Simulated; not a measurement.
**Response to strain in ZnS**

Base system: ZnS in the zinc blende structure (space group F-43m, No. 216; a = 5.389 Å). Axes: x, y, z lie along the cube axes.

Strains are applied to the cell and any free atomic positions relax; under biaxial strain the out-of-plane vector relaxes too.

Method: r2SCAN (plane waves to 500 eV, PAW, no SOC).

```tsv
case	electron mass	band gap	shortest interatomic distance	ratio −ε⊥/ε∥
base	0.19 mₑ (at Γ)	2.70 eV	2.334 Å	–
biaxial strain −2.50 %, plane normal [111], relaxed out of plane	0.17 mₑ out of plane, 0.22 mₑ in plane (at Γ)	2.73 eV	2.304 Å	0.64
biaxial strain −2.08 %, plane normal [111], relaxed out of plane	0.17 mₑ out of plane, 0.21 mₑ in plane (at Γ)	2.74 eV	2.308 Å	0.64
biaxial strain −1.67 %, plane normal [111], relaxed out of plane	0.18 mₑ out of plane, 0.21 mₑ in plane (at Γ)	2.74 eV	2.313 Å	0.64
biaxial strain −1.25 %, plane normal [111], relaxed out of plane	0.18 mₑ out of plane, 0.20 mₑ in plane (at Γ)	2.73 eV	(withheld)	0.63
biaxial strain −0.83 %, plane normal [111], relaxed out of plane	0.19 mₑ out of plane, 0.20 mₑ in plane (at Γ)	2.73 eV	2.323 Å	0.63
biaxial strain −0.42 %, plane normal [111], relaxed out of plane	0.19 mₑ (at Γ)	2.72 eV	(withheld)	–
```

**Question.** Fill in the withheld entries from the trend.

**Answer.** 
- biaxial strain −1.25 %, plane normal [111], relaxed out of plane, shortest interatomic distance: 2.318 Å
- biaxial strain −0.42 %, plane normal [111], relaxed out of plane, shortest interatomic distance: 2.328 Å

Effective masses come from finite differences of ±0.01 Å⁻¹. Stability against distortions was not tested.

The program is a code for electronic structure.
